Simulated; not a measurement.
What pressure 9 GPa does to TaS2

The reference is TaS2 (space group R3m, No. 160; a = 3.301 Å, c = 17.877 Å (hexagonal axes); a cell from a computed database, its experimental status unchecked; layered, stacked along the Cartesian z axis).

Perturbation: cell and atoms relaxed at a pressure of 9 GPa.

The values are results of DFT with PBE-D3(BJ), PAW potentials and a 420 eV plane-wave cutoff, scalar-relativistic without spin-orbit coupling, earlier PAW set, not measurements. Settings: 16×16×16 k-points, 0.05 eV Fermi–Dirac smearing.

The volume per atom drops by 2.13 Å³ to 16.61 Å³ and the density increases by 0.93 g/cm³ (7.24 g/cm³ → 8.17 g/cm³). The lattice parameter a falls by 0.0792 Å (3.301 Å → 3.221 Å) and the c/a ratio shrinks by 0.2525 to 5.164. The shortest interatomic distance drops by 0.035 Å to 2.430 Å and the enthalpy H = E + PV relative to the base's energy amounts to +0.98 eV/atom. The band gap is still zero.

Final structure:

```
TaS2
1.0
    1.61072     0.92995     5.54489
   -1.61072     0.92995     5.54489
    0.00000    -1.85990     5.54489
Ta S
1 2
Cartesian
  0.00000   0.00000   2.77000
  0.00000   0.00000   9.89183
  0.00000   0.00000   6.75077
```

Load acts through the strain it causes; cell and atoms are relaxed under it. No phonon test of stability was made. No other phases were tried under pressure. All final runs are without spin polarisation. An odd electron count without spin: TaS2. TaS2 has a high density of states at the Fermi level and may be magnetic at this level.
